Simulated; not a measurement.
Worked example: self-consistent single point of GeTe (R3m, 2 atoms in the cell) in the unnamed code.

Method: PBE, norm-conserving files (source: dft) (plane waves; the unnamed code).

The change in words: lattice scaled by 0.98; basis.ecutwfc: 420 eV → 1680 eV; hamiltonian.pseudopotentials: {kind: paw} (the program's default PAW files) → {kind: nc, source: dft}. Reference geometry:
```yaml
crystal:
  lattice:
    - [2.10078, 1.21288, 3.69006]
    - [-2.10078, 1.21288, 3.69006]
    - [0.00000, -2.42577, 3.69006]
  atoms:
    - { symbol: Ge, position: [0.99675, 0.99675, 0.99675] }
    - { symbol: Te, position: [0.52878, 0.52878, 0.52878] }
```

Reference input (self-consistent single point, DFT, PBE, plane waves, default PAW files): basis.ecutwfc = 420 eV; kpoints.mp_grid.grid = 7 7 7; hamiltonian.xc = pbe; hamiltonian.pseudopotentials = {kind: paw} (the program's default PAW files); scf.occupations.method = fixed. This run's input differs from it in these lines:

Unnamed-code input:
```diff
@@ -3,5 +3,5 @@
   lattice:
-    - [2.100778, 1.212885, 3.690064]
-    - [-2.100778, 1.212885, 3.690064]
-    - [0.000000, -2.425771, 3.690064]
+    - [2.058762, 1.188627, 3.616263]
+    - [-2.058762, 1.188627, 3.616263]
+    - [0.000000, -2.377256, 3.616263]
   atoms:
@@ -10,3 +10,3 @@
 basis:
-  ecutwfc: 420.0
+  ecutwfc: 1680.0
 kpoints:
@@ -15,3 +15,3 @@
   xc: pbe
-  pseudopotentials: { kind: paw }
+  pseudopotentials: { kind: nc, source: dft }
 scf:
```

Output (repeated stretches shortened):

```
SCF iter   1: F=—  HF=-5394.215823 eV  |F-HF|=—  |Δ(HF+E_count)|=         —  Δρ=1.56e-2  dr2=1.05e-1  ethr=3.10e-3  ⟨swp⟩=6.2  Hψ=3903  notcnv=0  defer=65
all-band conjugate gradients solve this SCF's bands
preconditioner: auto → none
SCF iter   2: F=—  HF=-5394.210072 eV  |F-HF|=—  |Δ(HF+E_count)|=   5.75e-3  Δρ=7.35e-3  dr2=2.14e-2  ethr=3.51e-4  ⟨swp⟩=4.2  Hψ=2069  notcnv=0  defer=87
SCF iter   3: F=—  HF=-5394.212436 eV  |F-HF|=—  |Δ(HF+E_count)|=   2.36e-3  Δρ=2.86e-3  dr2=5.83e-3  ethr=7.14e-5  ⟨swp⟩=4.1  Hψ=1394  notcnv=0  defer=86
SCF iter   4: F=—  HF=-5394.211342 eV  |F-HF|=—  |Δ(HF+E_count)|=   1.09e-3  Δρ=4.37e-4  dr2=6.03e-5  ethr=1.94e-5  ⟨swp⟩=4.8  Hψ=1805  notcnv=0  defer=86
SCF iter   5: F=—  HF=-5394.211420 eV  |F-HF|=—  |Δ(HF+E_count)|=   7.77e-5  Δρ=1.52e-4  dr2=5.56e-6  ethr=2.01e-7  ⟨swp⟩=4.1  Hψ=2052  notcnv=0  defer=86
SCF iter   6: F=—  HF=-5394.211420 eV  |F-HF|=—  |Δ(HF+E_count)|=   5.66e-7  Δρ=3.57e-5  dr2=3.09e-7  ethr=1.85e-8  ⟨swp⟩=2.2  Hψ=1272  notcnv=0  defer=86
SCF iter   7: F=-5394.211421 eV  HF=-5394.211421 eV  |F-HF|=1.02e-8  |Δ(HF+E_count)|=   2.03e-7  Δρ=9.62e-6  dr2=2.39e-8  ethr=3.33e-10  ⟨swp⟩=14.9  Hψ=7190  notcnv=0
SCF 1 converged in 7 iterations: F = -5394.211421 eV  dr2 = 2.39e-8
Free energy (F): -5394.211421 eV
Internal energy: -5394.211421 eV  (E = F + TS)
E sigma→0 (E₀):  -5394.211421 eV
Fermi energy:    9.998684 eV
--- Forces (eV/Å), atoms counted from 1 ---
  atom   1  Ge     0.00000000    -0.00000002     0.17381831
  atom   2  Te     0.00000000     0.00000002    -0.17382505
--- Stress (GPa, compression-positive) ---
        3.664509       0.000000       0.000000
        0.000000       3.664509       0.000000
        0.000000       0.000000       2.247015
  P = ⅓ Tr σ = 3.1920 GPa (31.920 kbar)
  The stress holds the Pulay correction. Without it, at fixed plane waves, as pw.x and ABINIT print it: P = 3.1887 GPa
```

The run converged in 7 iterations. Against the reference run the pressure goes from 0.03 to 3.19 GPa, the largest force goes from 0.052 to 0.174 eV/Å and the gap on the mesh goes from 0.721 to 0.640 eV.

The starting cell comes from a database of computed structures (which also holds hypothetical and non-ambient phases and stackings), without a prior relaxation at this level. Its lattice was rescaled by up to half a per cent. One atom was moved a little off its site on purpose. For this run, on top of that: lattice scaled by 0.98. Spin-orbit coupling is off. The unnamed code's pressure includes its estimate of the finite-basis (Pulay) stress.
